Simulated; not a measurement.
Cell and atoms of liquid or glassy (it is in mid-quench) Ti40O78: The frame is taken from the quench, at a set temperature of 1885 K (mean kinetic temperature of the ramp that ends there 2091 K), run with the CHGNet potential and a short-range wall. O atoms were pushed apart under 1.9 Å during the dynamics, to hinder bonds among them. The volume is set by the preparation, not predicted. It is a model cell: composition and starting density were chosen by hand, and all elements were melted together. Formal charges leave 4 electrons over. Levels lie close to the Fermi energy in this frame, and no moments were tried. The stretch lasted under a few ps.

```yaml
crystal:
  lattice:
    - [11.18407, 0.00000, 0.00000]
    - [0.00000, 11.18407, 0.00000]
    - [0.00000, 0.00000, 11.18407]
  atoms:
    - { symbol: Ti, position: [0.30645, 0.23682, 0.55832] }
    - { symbol: Ti, position: [0.79419, 0.47072, 0.43952] }
    - { symbol: Ti, position: [0.14276, 0.44903, 0.33912] }
    - { symbol: Ti, position: [0.04341, 0.82738, 0.46953] }
    - { symbol: Ti, position: [0.96253, 0.41030, 0.85887] }
    - { symbol: Ti, position: [0.50923, 0.75405, 0.01667] }
    - { symbol: Ti, position: [0.73448, 0.03890, 0.88839] }
    - { symbol: Ti, position: [0.22432, 0.72598, 0.80688] }
    - { symbol: Ti, position: [0.31184, 0.46206, 0.68995] }
    - { symbol: Ti, position: [0.56678, 0.34302, 0.50338] }
    - { symbol: Ti, position: [0.25378, 0.96234, 0.60329] }
    - { symbol: Ti, position: [0.78916, 0.78996, 0.42168] }
    - { symbol: Ti, position: [0.99234, 0.12843, 0.04030] }
    - { symbol: Ti, position: [0.68162, 0.20671, 0.10902] }
    - { symbol: Ti, position: [0.02647, 0.59105, 0.61844] }
    - { symbol: Ti, position: [0.88875, 0.36579, 0.16754] }
    - { symbol: Ti, position: [0.58125, 0.96691, 0.51818] }
    - { symbol: Ti, position: [0.02531, 0.63787, 0.07495] }
    - { symbol: Ti, position: [0.16399, 0.17060, 0.32358] }
    - { symbol: Ti, position: [0.99494, 0.35032, 0.54696] }
    - { symbol: Ti, position: [0.05575, 0.91029, 0.22676] }
    - { symbol: Ti, position: [0.56474, 0.23974, 0.80676] }
    - { symbol: Ti, position: [0.74946, 0.14155, 0.59168] }
    - { symbol: Ti, position: [0.55116, 0.62734, 0.40147] }
    - { symbol: Ti, position: [0.30877, 0.04297, 0.06537] }
    - { symbol: Ti, position: [0.30341, 0.69219, 0.48976] }
    - { symbol: Ti, position: [0.20061, 0.17600, 0.83363] }
    - { symbol: Ti, position: [0.98185, 0.05468, 0.74264] }
    - { symbol: Ti, position: [0.39285, 0.32589, 0.95171] }
    - { symbol: Ti, position: [0.39788, 0.56218, 0.22611] }
    - { symbol: Ti, position: [0.95971, 0.77979, 0.87132] }
    - { symbol: Ti, position: [0.42665, 0.30197, 0.24049] }
    - { symbol: Ti, position: [0.63760, 0.93093, 0.18526] }
    - { symbol: Ti, position: [0.75483, 0.67630, 0.15844] }
    - { symbol: Ti, position: [0.34500, 0.90595, 0.27237] }
    - { symbol: Ti, position: [0.65695, 0.73801, 0.74379] }
    - { symbol: Ti, position: [0.46343, 0.93137, 0.78137] }
    - { symbol: Ti, position: [0.14616, 0.41265, 0.07422] }
    - { symbol: Ti, position: [0.68804, 0.50785, 0.94962] }
    - { symbol: Ti, position: [0.86006, 0.09054, 0.30245] }
    - { symbol: O, position: [0.48855, 0.87722, 0.14091] }
    - { symbol: O, position: [0.57699, 0.81444, 0.87225] }
    - { symbol: O, position: [0.46060, 0.45537, 0.32630] }
    - { symbol: O, position: [0.90766, 0.41458, 0.33638] }
    - { symbol: O, position: [0.67601, 0.05494, 0.27597] }
    - { symbol: O, position: [0.79934, 0.60824, 0.36838] }
    - { symbol: O, position: [0.04160, 0.13007, 0.20494] }
    - { symbol: O, position: [0.51919, 0.97047, 0.38465] }
    - { symbol: O, position: [0.02108, 0.75679, 0.19583] }
    - { symbol: O, position: [0.56553, 0.86214, 0.65900] }
    - { symbol: O, position: [0.38273, 0.04792, 0.65189] }
    - { symbol: O, position: [0.83994, 0.14236, 0.96821] }
    - { symbol: O, position: [0.29305, 0.37668, 0.50410] }
    - { symbol: O, position: [0.24115, 0.29685, 0.71431] }
    - { symbol: O, position: [0.47100, 0.23855, 0.42844] }
    - { symbol: O, position: [0.14800, 0.07400, 0.72225] }
    - { symbol: O, position: [0.72057, 0.20953, 0.75997] }
    - { symbol: O, position: [0.59976, 0.11012, 0.58796] }
    - { symbol: O, position: [0.00980, 0.19006, 0.85735] }
    - { symbol: O, position: [0.16064, 0.09947, 0.99140] }
    - { symbol: O, position: [0.92942, 0.93269, 0.35753] }
    - { symbol: O, position: [0.23263, 0.88042, 0.16163] }
    - { symbol: O, position: [0.35788, 0.07919, 0.25637] }
    - { symbol: O, position: [0.79502, 0.75848, 0.78959] }
    - { symbol: O, position: [0.06440, 0.50684, 0.95748] }
    - { symbol: O, position: [0.56597, 0.25365, 0.21759] }
    - { symbol: O, position: [0.71914, 0.29906, 0.54908] }
    - { symbol: O, position: [0.42213, 0.60873, 0.56373] }
    - { symbol: O, position: [0.38931, 0.95197, 0.97016] }
    - { symbol: O, position: [0.39062, 0.22382, 0.07021] }
    - { symbol: O, position: [0.62905, 0.73965, 0.48912] }
    - { symbol: O, position: [0.86059, 0.13984, 0.45687] }
    - { symbol: O, position: [0.11248, 0.73394, 0.94421] }
    - { symbol: O, position: [0.20508, 0.33183, 0.94574] }
    - { symbol: O, position: [0.16398, 0.57115, 0.14118] }
    - { symbol: O, position: [0.99173, 0.96650, 0.07453] }
    - { symbol: O, position: [0.93764, 0.33222, 0.01030] }
    - { symbol: O, position: [0.14388, 0.67130, 0.49716] }
    - { symbol: O, position: [0.49294, 0.31614, 0.65766] }
    - { symbol: O, position: [0.26012, 0.54885, 0.35462] }
    - { symbol: O, position: [0.72079, 0.94954, 0.03720] }
    - { symbol: O, position: [0.82938, 0.00279, 0.74591] }
    - { symbol: O, position: [0.61926, 0.57672, 0.23891] }
    - { symbol: O, position: [0.37065, 0.43268, 0.82498] }
    - { symbol: O, position: [0.63080, 0.58064, 0.81960] }
    - { symbol: O, position: [0.56409, 0.04463, 0.79452] }
    - { symbol: O, position: [0.37015, 0.21267, 0.84195] }
    - { symbol: O, position: [0.94345, 0.70625, 0.50759] }
    - { symbol: O, position: [0.74006, 0.36831, 0.07776] }
    - { symbol: O, position: [0.32574, 0.43516, 0.13047] }
    - { symbol: O, position: [0.01887, 0.67803, 0.74513] }
    - { symbol: O, position: [0.06858, 0.43268, 0.71402] }
    - { symbol: O, position: [0.75207, 0.92043, 0.51478] }
    - { symbol: O, position: [0.24037, 0.11673, 0.46297] }
    - { symbol: O, position: [0.32190, 0.85717, 0.46942] }
    - { symbol: O, position: [0.56168, 0.37493, 0.91523] }
    - { symbol: O, position: [0.40108, 0.64460, 0.08405] }
    - { symbol: O, position: [0.23632, 0.60260, 0.71218] }
    - { symbol: O, position: [0.64646, 0.67664, 0.04525] }
    - { symbol: O, position: [0.73655, 0.83825, 0.27951] }
    - { symbol: O, position: [0.01153, 0.93828, 0.84286] }
    - { symbol: O, position: [0.82611, 0.49638, 0.85727] }
    - { symbol: O, position: [0.83029, 0.21481, 0.20839] }
    - { symbol: O, position: [0.13425, 0.92963, 0.35588] }
    - { symbol: O, position: [0.26542, 0.88162, 0.74035] }
    - { symbol: O, position: [0.05787, 0.33963, 0.20131] }
    - { symbol: O, position: [0.61190, 0.17467, 0.96458] }
    - { symbol: O, position: [0.06235, 0.92416, 0.59340] }
    - { symbol: O, position: [0.37237, 0.75853, 0.87529] }
    - { symbol: O, position: [0.88253, 0.47543, 0.58709] }
    - { symbol: O, position: [0.95893, 0.22954, 0.65367] }
    - { symbol: O, position: [0.86442, 0.55717, 0.13519] }
    - { symbol: O, position: [0.07646, 0.48569, 0.46557] }
    - { symbol: O, position: [0.05315, 0.23695, 0.42619] }
    - { symbol: O, position: [0.41325, 0.68331, 0.34708] }
    - { symbol: O, position: [0.25398, 0.31474, 0.28610] }
    - { symbol: O, position: [0.63026, 0.48871, 0.47405] }
    - { symbol: O, position: [0.89259, 0.70395, 0.00321] }
```

These are PBE, scalar-relativistic without spin-orbit coupling (plane waves to 420 eV, PAW) values and carry that method's errors. Sampling: the zone centre alone; Fermi-Dirac width 0.1 eV; no spin polarisation. One k-point is coarse where levels lie close to the Fermi energy, as here: forces can move by some tenths of an eV/Å on a denser mesh.

Q: What static pressure (without the ions' kinetic part) does the frame have on this sampling and cutoff?

A: 3.29 GPa

Q: Give the DFT forces beside those of the CHGNet potential, and the mean absolute difference of the components.

A: 
```tsv
atom	Fx	Fy	Fz	Fx CHGNet	Fy CHGNet	Fz CHGNet
Ti1	2.23	-0.75	0.95	2.40	-1.12	1.25
Ti2	1.16	0.58	0.62	1.05	-0.11	0.51
Ti3	1.95	-1.97	-3.83	2.51	-1.62	-4.40
Ti4	0.91	1.64	0.31	1.05	1.62	0.04
Ti5	1.12	-0.85	0.32	1.50	-1.27	0.29
Ti6	-4.79	0.86	-0.57	-5.26	1.06	-0.96
Ti7	-0.20	1.90	0.81	-0.01	1.86	0.43
Ti8	1.82	3.32	4.14	1.92	3.66	4.16
Ti9	0.62	-2.60	-1.10	0.54	-2.72	-1.76
Ti10	-2.28	-2.36	2.34	-2.22	-2.16	2.01
Ti11	-0.60	1.25	-0.85	-0.39	1.44	-0.52
Ti12	0.46	-0.52	2.50	0.02	-0.43	2.73
Ti13	0.76	-1.55	-1.99	0.57	-1.27	-1.76
Ti14	0.53	1.46	-0.83	0.29	1.16	-0.95
Ti15	0.52	-1.26	-1.98	0.53	-1.60	-2.51
Ti16	-0.45	2.50	0.21	-0.19	2.21	0.05
Ti17	1.11	-3.33	1.33	1.44	-2.94	2.12
Ti18	1.22	0.92	0.45	1.54	0.54	1.05
Ti19	-0.43	1.72	0.79	-0.16	1.63	0.73
Ti20	-0.21	-3.56	2.65	-0.20	-4.33	2.45
Ti21	-1.90	-0.68	-4.83	-2.31	-0.74	-4.73
Ti22	1.28	-0.44	-1.55	0.94	-0.29	-1.63
Ti23	3.64	1.50	1.54	3.84	1.66	1.90
Ti24	3.48	-1.73	1.04	3.09	-1.81	1.13
Ti25	0.12	0.60	0.47	-0.27	0.83	0.49
Ti26	1.61	-1.67	-1.23	1.78	-1.61	-1.42
Ti27	-1.27	2.04	0.62	-1.14	1.86	0.36
Ti28	0.99	2.43	-0.55	0.90	3.05	-0.44
Ti29	-1.42	2.31	1.27	-1.13	2.45	0.77
Ti30	-2.57	-0.75	-2.24	-2.82	-0.52	-1.91
Ti31	0.25	0.54	0.19	0.21	0.99	-0.22
Ti32	-4.24	0.81	1.42	-4.37	1.44	1.50
Ti33	1.21	0.68	-0.72	1.11	0.96	-0.61
Ti34	1.26	-1.30	3.88	1.26	-1.69	3.46
Ti35	0.62	1.97	1.30	1.23	1.95	2.02
Ti36	-3.02	-1.30	0.40	-3.36	-1.43	0.11
Ti37	-1.67	-1.82	0.48	-2.06	-2.32	0.39
Ti38	1.33	0.38	-0.32	1.72	0.35	0.40
Ti39	-0.57	-0.95	-1.54	-0.74	-0.72	-1.38
Ti40	-0.08	-2.15	4.19	-0.07	-2.05	4.16
O41	-0.49	-0.95	1.45	-0.41	-0.98	1.48
O42	0.66	0.69	-0.63	0.56	0.60	-0.24
O43	0.90	-2.17	0.03	1.38	-2.73	0.09
O44	-1.44	-1.03	0.12	-1.09	-1.05	0.11
O45	2.64	1.83	-1.28	2.68	2.24	-1.39
O46	-0.32	2.41	-0.17	-0.35	2.83	-0.32
O47	0.36	-1.53	2.28	0.16	-1.59	2.01
O48	-1.71	-1.30	-2.05	-2.17	-1.52	-2.63
O49	-0.20	-0.37	0.90	-0.25	-0.45	0.79
O50	-1.50	-0.16	0.47	-1.30	-0.28	0.46
O51	-0.13	-0.48	-0.52	-0.31	-0.56	-0.80
O52	-1.91	-1.78	0.46	-2.04	-1.84	0.72
O53	-0.42	1.12	1.14	-0.70	1.54	1.00
O54	-0.38	-0.25	-2.92	-0.73	-0.32	-3.16
O55	-0.69	0.40	-0.72	-0.90	0.37	-0.53
O56	2.33	0.30	-1.11	2.50	0.21	-1.52
O57	-0.87	0.01	0.14	-0.81	-0.20	0.34
O58	-0.75	0.26	-0.80	-1.29	0.23	-0.99
O59	1.62	-0.44	-0.01	1.63	-0.10	0.20
O60	2.25	-0.42	0.34	2.49	-0.29	0.30
O61	-0.77	-1.20	-0.50	-0.52	-1.09	-0.69
O62	0.84	1.29	-0.48	0.50	1.46	-0.62
O63	-1.94	-2.01	-1.85	-2.03	-2.14	-1.95
O64	2.88	0.88	0.23	3.55	1.01	0.47
O65	-1.29	0.23	-0.61	-1.38	0.00	-0.96
O66	3.69	-0.71	-1.20	4.00	-0.91	-1.30
O67	0.17	0.48	-1.54	0.53	0.37	-1.49
O68	-0.61	-0.25	-0.07	-0.63	-0.40	0.01
O69	-0.33	1.93	-1.14	-0.15	1.99	-0.98
O70	-0.50	-2.60	2.72	-0.40	-2.85	2.85
O71	0.51	-0.60	-1.03	0.76	-0.50	-1.23
O72	-1.41	-0.75	-1.45	-1.46	-0.81	-1.90
O73	-0.15	0.05	-0.51	-0.12	0.11	-0.73
O74	0.56	-0.89	0.27	0.18	-0.52	0.50
O75	-1.31	-1.09	0.97	-1.55	-0.79	0.64
O76	-1.02	0.83	0.08	-0.88	0.76	0.20
O77	1.95	0.03	0.00	2.26	0.32	0.23
O78	-0.04	2.41	1.64	-0.25	2.55	1.70
O79	0.05	0.50	-0.63	0.12	0.27	-0.40
O80	0.29	1.22	-0.59	0.48	1.51	-0.93
O81	-1.05	0.19	0.17	-1.02	0.03	0.22
O82	-2.89	0.76	-0.26	-3.25	0.52	-0.26
O83	-0.63	2.35	0.67	-0.26	2.34	0.74
O84	-0.18	3.12	-0.75	0.14	3.42	-0.12
O85	-0.65	1.26	-0.26	-0.90	1.19	-0.25
O86	1.21	1.51	1.77	1.58	1.96	1.98
O87	2.06	-2.32	0.77	2.30	-2.80	0.84
O88	-2.82	0.73	0.26	-3.06	0.77	0.25
O89	-1.84	-0.59	0.18	-2.08	-0.38	0.15
O90	1.86	-0.82	-0.48	1.49	-1.37	-0.78
O91	-0.25	1.51	1.15	-0.15	1.68	1.48
O92	-1.53	1.27	-1.13	-1.34	1.43	-0.92
O93	-0.87	1.01	-0.10	-0.17	0.70	-0.22
O94	0.31	-0.34	1.26	-0.05	-0.51	1.02
O95	-0.50	0.28	0.91	-0.53	0.43	0.58
O96	0.14	0.41	-0.05	0.39	0.23	0.03
O97	1.92	1.41	-0.67	2.15	1.55	-0.76
O98	-0.49	-0.22	-1.35	-0.78	-0.27	-1.13
O99	0.56	-1.75	-2.15	0.85	-1.36	-1.99
O100	-0.46	-2.13	-2.82	-0.42	-2.52	-2.74
O101	-0.08	-2.46	1.21	-0.22	-2.97	1.46
O102	0.89	-1.09	0.67	0.77	-0.97	0.61
O103	-0.37	0.80	-1.20	-0.42	0.77	-1.00
O104	3.66	0.42	2.75	3.72	0.44	2.77
O105	-0.09	-1.60	-0.52	-0.33	-1.63	-0.46
O106	0.75	1.96	-1.15	0.74	1.86	-1.10
O107	0.66	-1.51	1.11	0.52	-1.43	0.99
O108	0.13	-0.48	-0.46	0.11	-0.54	-0.55
O109	-1.41	-1.89	-0.47	-1.13	-2.12	-0.60
O110	-0.13	0.80	-1.03	-0.04	0.95	-0.57
O111	-0.62	0.19	-1.81	-0.62	0.62	-1.83
O112	0.62	-1.69	0.60	0.70	-1.56	0.63
O113	-1.59	-0.14	3.96	-2.22	-0.55	4.53
O114	1.42	1.18	-0.54	1.40	1.19	-0.50
O115	-0.97	3.27	-1.15	-1.00	3.24	-1.03
O116	-1.01	-2.73	1.35	-1.30	-2.63	1.52
O117	-0.44	1.23	0.00	-0.60	1.51	-0.05
O118	-1.35	2.41	-1.89	-1.78	2.40	-1.65
```
(forces in eV/Å)
Mean absolute difference 0.214 eV/Å against an r.m.s. DFT component of 1.50 eV/Å.
